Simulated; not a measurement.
## MD summary: InSb near 740 K

System: InSb (zinc blende), cell In32Sb32, with the crystal as the starting point [in the run: it stayed crystalline; mean temperature 684 K (target 740 K); density 5.20 g/cm³, volume +11 % from the start crystal's, whose lattice constant of 6.48 Å is below PBE's own, so that this isn't thermal expansion alone].

These are PBE (plane waves, PAW) values and carry that method's errors.

```json
{
 "number_of_atoms": "64",
 "time_step": "4.0 fs; target pressure 0 GPa",
 "sampled_time": "3.1 ps (NVE); in preparation the cell's shape was held",
 "plane_wave_cutoff": "420 eV",
 "k-points": "Γ only",
 "Fermi-Dirac width": "0.064 eV",
 "spin": "not polarised; no spin-orbit coupling"
}
```

```json
{
 "mean_temperature": "684 ± 2 K",
 "mean_pressure": "0.07 ± 0.01 GPa",
 "volume_per_atom": "37.8 Å³",
 "density": "5.20 g/cm³",
 "first peak of g(In-In)": "4.75 Å, height 5.3",
 "first peak of g(In-Sb)": "2.89 Å, height 9.1",
 "first minimum of g(In-Sb)": "near 4.0 Å (within a stretch where g is nil)",
 "first peak of g(Sb-Sb)": "4.75 Å, height 5.9",
 "coordination of In (bonds up to In-Sb 4.02 Å)": "4.00 (4-fold 100 %)",
 "coordination of Sb (bonds up to In-Sb 4.02 Å)": "4.00 (4-fold 100 %)",
 "Sb-In-Sb angle": "mean 109°, spread 8°, most frequent near 110°",
 "In-Sb-In angle": "mean 109°, spread 7°, most frequent near 110°",
 "state": "no diffusion is seen within 3.1 ps, and the crystal keeps its order",
 "mean vibrational (phonon) frequency": "3.1 THz",
 "list of vibrational (phonon) peaks (above a quarter of the tallest; of peaks within two resolution widths the taller alone)": "1.1, 4.2 THz (resolution 0.7 THz)"
}
```

Preparation at the same level, by Langevin dynamics: warm 0.16 ps, with the thermostat going from 1480 to 740 K; settle 0.80 ps at 740 K, volume free; hold 0.24 ps at 740 K. A crystal that survives a few picoseconds in a small periodic cell needn't be the stable phase at this temperature. On the run's last frame a denser k-mesh moved the forces by 0.041 eV/Å rms, the static pressure by -0.60 GPa and the free energy by -59 meV/atom, which is about how far such values are converged. Warnings of the run: stress scf threshold loose, symmetry auto disabled.

The cell is small and the run short, so the averages carry size and sampling errors.
